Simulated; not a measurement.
SiS2: C on a Si site, symmetric start

Consider a 12-atom supercell of SiS2 (space group Ibam, No. 72; a = 6.019 Å, b = 9.396 Å, c = 5.545 Å; made of chains) at its relaxed geometry.

The change: a neutral C on a Si site, symmetric start, atoms relaxed at fixed cell.

Level of theory: plane-wave PAW DFT at the PBEsol level (unnamed code 420 eV), no spin-orbit coupling. Γ-centred 3×4×4 mesh, Fermi–Dirac width 0.01 eV.

```csv
quantity,base,changed,shift
pressure,0.0 GPa,-1.0 GPa,-1.0 GPa
energy gained by relaxation,–,2.14 eV,–
largest displacement of a host atom from its site in the perfect cell,–,0.31 Å,–
```

Final structure:

```yaml
crystal:
  lattice:
    - [-6.01854, 0.00000, 5.54483]
    - [3.00927, -4.69776, 2.77242]
    - [3.00927, 4.69776, 2.77242]
  atoms:
    - { symbol: S, position: [0.09975, 0.02364, 0.78662] }
    - { symbol: S, position: [0.56405, 0.50126, 0.28334] }
    - { symbol: S, position: [0.18595, 0.46666, 0.24874] }
    - { symbol: S, position: [0.65025, 0.96338, 0.72636] }
    - { symbol: S, position: [0.84219, 0.53110, 0.77047] }
    - { symbol: S, position: [0.36008, 0.07755, 0.29331] }
    - { symbol: S, position: [0.90781, 0.97953, 0.21890] }
    - { symbol: S, position: [0.38992, 0.45669, 0.67245] }
    - { symbol: C, position: [0.37500, 0.37542, 0.37458] }
    - { symbol: Si, position: [0.87500, 0.87479, 0.87521] }
    - { symbol: Si, position: [0.13187, 0.12943, 0.12947] }
    - { symbol: Si, position: [0.61813, 0.62053, 0.62057] }
```

The magnetic state is the one reached from the starting moments; the real material's order can differ, and small cells can't hold many antiferromagnetic ones. In so small a cell the defect repeats every few ångströms: this is an ordered compound, not a dilute defect. The defect started on the symmetric site and kept its symmetry, so it may sit on a saddle. Seeded moments were not kept for C on a Si site. No dispersion term is included in the PBEsol runs. The defect cell is spin-polarised and ends with 0.0 μB.
